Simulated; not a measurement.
Step 1 of the relaxation of Al on the Si site + N on the C site in 2H silicon carbide, charge 0: positions (Å) and forces (eV/Å). Method: PBE, PAW (plane waves to 420 eV). 2×2×2 shifted k-points, no spin polarisation. The relaxation began from host sites, with small random moves.

```
96
Lattice="9.2765 0.0000 0.0000 0.0000 10.7116 0.0000 0.0000 0.0000 10.1479" Properties=species:S:1:pos:R:3:forces:R:3 pbc="T T T"
Al    -0.0581     1.7850    -0.0143    1.7776   -0.2006   -0.0569
Si    -0.0520     3.5982     2.5490    1.9632   -1.7700    0.0219
Si     1.5081     0.8701     2.4968   -0.0801    1.1727    0.3555
Si     1.5981     4.4597    -0.0293   -0.7197   -0.2120    1.4672
C     -0.0166     1.8040     1.8527   -0.2079    0.0254    3.3170
C      0.0010     3.5786     4.4410   -0.1666    0.1382    0.5181
C      1.5518     0.8861     4.4472   -0.0637    0.1207   -0.3226
C      1.5526     4.4727     1.9662   -0.3605   -0.0569   -1.6102
Si     0.0076     1.7900     5.0740   -0.0010   -0.1390    0.0820
Si     0.0104     3.6278     7.6261   -0.9148   -1.9355    0.2804
Si     1.5403     0.9512     7.6233    0.9881   -1.8784    0.7490
Si     1.5532     4.4657     5.0793   -0.3773   -0.0550   -0.3893
C      0.0391     1.7626     7.0206   -1.3430    1.5102   -0.2977
N      0.0179     3.5645     9.5752   -0.3576    2.4214   -1.5827
C      1.5455     0.8336     9.5300    1.1517    1.3787   -0.9747
C      1.4916     4.4549     7.0049    1.1464    0.6734   -0.1516
Si    -0.0081     7.1441    -0.0020    0.0538    0.1814    0.4141
Si     0.0039     8.9338     2.5341    0.0594   -0.1858    0.1287
Si     1.5524     6.2547     2.5358   -0.1585    0.0938    0.0392
Si     1.4984     9.8514    -0.0158    1.1483   -0.8981    0.3209
C     -0.0018     7.1497     1.9049    0.1632   -0.0770    0.0164
C      0.0019     8.9184     4.4401   -0.1418    0.1013    0.0031
C      1.5490     6.2464     4.4360   -0.1262    0.1415    0.4445
C      1.5518     9.8127     1.9099   -0.2158   -0.2067   -0.2900
Si    -0.0082     7.1445     5.0732    0.2783   -0.0505    0.0123
Si    -0.0023     8.9347     7.6138    0.1984    0.0735   -0.3456
Si     1.5469     6.2459     7.6200   -0.1105    0.4522   -0.4767
Si     1.5372     9.8175     5.0750    0.1458    0.1208    0.1522
C     -0.0040     7.1367     6.9880    0.1044   -0.0006   -0.0815
C     -0.0041     8.9218     9.5115    0.3280   -0.5084   -0.1605
C      1.4966     6.2219     9.4969    0.9290    0.1294    0.3847
C      1.5542     9.8212     6.9781   -0.2685    0.2133    0.0327
Si     3.0897     1.7432     0.0432   -0.5789   -0.4734   -1.4051
Si     3.0936     3.5728     2.5288   -0.2056   -0.1427    0.3017
Si     4.6465     0.8926     2.5410   -0.4667    0.5240   -0.3521
Si     4.6373     4.4572    -0.0062   -0.4559    0.5363    0.5928
C      3.0529     1.8134     1.8716    0.7185   -0.7431    1.4261
C      3.0888     3.5784     4.4424    0.1223   -0.1792    0.1341
C      4.6437     0.8996     4.4438   -0.0460   -0.0394    0.0080
C      4.6382     4.4574     1.9141    0.0905    0.2961   -0.2610
Si     3.0984     1.7917     5.0745   -0.2653   -0.1463   -0.0350
Si     3.0390     3.5844     7.6355    1.3599   -0.5963   -0.8322
Si     4.6334     0.8873     7.6060    0.1498    0.2331    0.3274
Si     4.6309     4.4653     5.0697    0.1679   -0.0283    0.1235
C      3.1011     1.7842     6.9810   -0.1992    0.5616   -0.0659
C      3.1198     3.5180     9.5084   -0.7819    0.6746    0.2576
C      4.6395     0.8978     9.5111    0.0480    0.0306    0.3708
C      4.6348     4.4694     6.9755   -0.2350   -0.2142    0.5395
Si     3.1002     7.1434     0.0038   -0.3287    0.1500   -0.1481
Si     3.0943     8.9287     2.5459   -0.0268    0.1219   -0.2974
Si     4.6341     6.2562     2.5353    0.0249   -0.1674    0.0133
Si     4.6297     9.8165    -0.0011    0.3071    0.1953   -0.1274
C      3.0885     7.1492     1.9054    0.0984   -0.1010   -0.0206
C      3.0872     8.9285     4.4372    0.1123    0.0055    0.1788
C      4.6316     6.2467     4.4384    0.0728    0.1024    0.0938
C      4.6420     9.8195     1.8992    0.0182    0.1003    0.2594
Si     3.0883     7.1483     5.0707    0.0555   -0.0883   -0.0377
Si     3.0899     8.9331     7.6058   -0.0482    0.0919    0.2838
Si     4.6346     6.2566     7.6125    0.1845   -0.2764   -0.1487
Si     4.6383     9.8234     5.0666   -0.0080   -0.0827    0.1738
C      3.1003     7.1396     6.9777   -0.3004   -0.0404    0.0925
C      3.0954     8.9279     9.5265   -0.4958   -0.2688   -0.1736
C      4.6466     6.2516     9.5190   -0.3572   -0.4149   -0.0742
C      4.6447     9.8237     6.9856   -0.1757   -0.1480   -0.3042
Si     6.1590     1.8144     0.0464    0.6007   -1.4929   -0.7492
Si     6.1841     3.5623     2.5410    0.1501    0.6121    0.3153
Si     7.7496     0.8368     2.5482    0.0517    1.9324   -0.6780
Si     7.6834     4.4730     0.0364    1.0565    0.4414    0.0075
C      6.1708     1.8437     1.9018    0.2311   -1.5057    0.7233
C      6.1922     3.5723     4.4482   -0.2378    0.0904   -0.0351
C      7.7238     0.8984     4.4428    0.0939   -0.2750    0.2964
C      7.7838     4.4765     1.9313   -1.8088    0.2155   -0.7563
Si     6.1822     1.7894     5.0821    0.2272   -0.0255   -0.0485
Si     6.1809     3.5339     7.6587   -0.5064    0.5132   -0.6416
Si     7.7339     0.8843     7.6707   -0.0131   -0.0500   -0.1280
Si     7.7231     4.4671     5.0709    0.2576   -0.1967    0.2631
C      6.1916     1.7896     6.9846    0.0094   -0.3291    0.2831
C      6.1598     3.5824     9.5717    0.9103   -0.2452   -0.7956
C      7.7345     0.8720     9.5745   -2.8317   -0.4575   -1.6735
C      7.7207     4.4141     7.0141    0.0011    1.0122    0.1427
Si     6.1775     7.1374    -0.0041   -0.1848    0.5570    0.3750
Si     6.1875     8.9249     2.5291    0.0204   -0.1179    0.0386
Si     7.7387     6.2481     2.5410   -0.1075    0.4988   -0.0452
Si     7.7863     9.8095    -0.0193   -1.5613    0.4634    0.4651
C      6.1815     7.1341     1.9027    0.0622   -0.0188    0.1030
C      6.1837     8.9173     4.4459   -0.0683    0.1378   -0.1519
C      7.7285     6.2568     4.4423   -0.0738   -0.2226    0.2129
C      7.7376     9.8149     1.9039   -0.0656   -0.5678   -0.1095
Si     6.1790     7.1396     5.0815   -0.0805   -0.0015   -0.2535
Si     6.1775     8.9308     7.6153    0.2807   -0.0396    0.0641
Si     7.7299     6.2560     7.6065   -0.1815   -0.3188    0.4142
Si     7.7277     9.8133     5.0679    0.0699    0.1945    0.1781
C      6.1858     7.1345     6.9755   -0.0431    0.1433    0.1965
C      6.1828     8.9202     9.5249    0.2636   -0.0364   -0.0631
C      7.7222     6.2782     9.5696    0.1546   -1.1515   -1.0906
C      7.7308     9.8193     6.9723   -0.0540   -0.0058    0.2480
```

The cell's energy here lies 1.85 eV above the relaxed end, reached after 5 steps.
